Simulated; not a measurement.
The parent structure is Ru in the simple cubic structure (space group Pm-3m, No. 221; a = 2.5122 Å; a hypothetical phase, not in the database extracts checked; relaxed with 0.1 eV smearing). Axes: x, y, z lie along the cube axes.

(Cell as relaxed with PBE.)

Levels (PAW): PBE (420 eV, scalar-relativistic without spin-orbit coupling); PBEsol (420 eV, scalar-relativistic without spin-orbit coupling).

Each level relaxes its own structure.

| base | PBE | PBEsol |
|---|---|---|
| volume per atom | 15.86 Å³ | 15.27 Å³ |
| lattice parameter a | 2.512 Å | 2.481 Å |
| band gap | zero | zero |

One thing is altered: biaxial strain −0.96 %, plane normal [110], relaxed out of plane (Cartesian); in-plane vectors clamped, the third vector and the atoms free.

```json
[
 {"quantity": "out-of-plane strain", "PBE": "+1.51 %", "PBEsol": "…"},
 {"quantity": "mean in-plane stress (compression positive)", "PBE": "+1.5 GPa", "PBEsol": "…"},
 {"quantity": "shortest interatomic distance", "PBE": "2.488 Å", "PBEsol": "…"}
]
```

**Question.** Given the PBE results, estimate those of PBEsol.

**Answer.** 
- out-of-plane strain, PBEsol: +1.50 %
- mean in-plane stress (compression positive), PBEsol: +1.7 GPa
- shortest interatomic distance, PBEsol: 2.457 Å

PBE's in-plane stress lies 0.2 GPa below PBEsol's; PBE's shortest interatomic distance lies 0.031 Å above PBEsol's (1.3 %). Neither level is exact; PBEsol is the comparison here, not a measurement.

No phonon test of stability was made. The final runs are not spin-polarised. Ru has a high density of states at the Fermi level and may be magnetic at this level.
